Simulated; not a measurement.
Impurities on the C site of 3C silicon carbide. The bounds on chemical potentials count only the phases computed here; "not settled" covers levels within 0.1 eV of a band edge and carriers that are partly localised.

The numbers are results of PBE, PAW (plane waves to 420 eV), not measurements. Set-up: 64-site cell; 2×2×2 shifted k-points; host gap 1.37 eV; charged states image-corrected; corrections pass 1 eV, so highly charged states may be off by several tenths; flagged in the runs: for all six defects a doubtful potential alignment. Neutral shallow donors hold electrons in the conduction band; the filling of that band on this coarse mesh isn't corrected for, which can raise their E_f by several tenths of an eV.

```tsv
impurity	neighbours in the neutral state (Å)	moment (μB)	E_f of the neutral state (eV; limit and bounding phases)	levels above the VBM (eV)
B	Si 1.93, Si 1.94, Si 1.94, Si 1.97	1.0	–	not settled
Al	Si 2.20, Si 2.21, Si 2.21, Si 2.25	1.0	7.37 (C-rich, Al4C3 (R-3m))	not settled
Se	Si 2.29, Si 2.29, Si 2.29, Si 2.29	not spin-polarised	–	shallow donor
N	Si 1.93, Si 1.93, Si 1.93, Si 1.93	1.0	1.28 (C-rich, beta Si3N4)	shallow donor
O	Si 2.03, Si 2.04, Si 2.04, Si 2.04	not spin-polarised	3.32 (C-rich, alpha cristobalite)	shallow donor
F	Si 1.81, Si 2.33, Si 2.34, Si 2.36, C 2.84, C 2.85, C 2.85	1.0	5.55 (C-rich, SiF4 molecule)	shallow donor; (+3/+2) 0.40; (+2/+1) 0.81
```

Deep levels: F. Shallow donors: Se, N, O, F. Shallow acceptors: none. No level in the gap: none. Not decided here: B, Al.
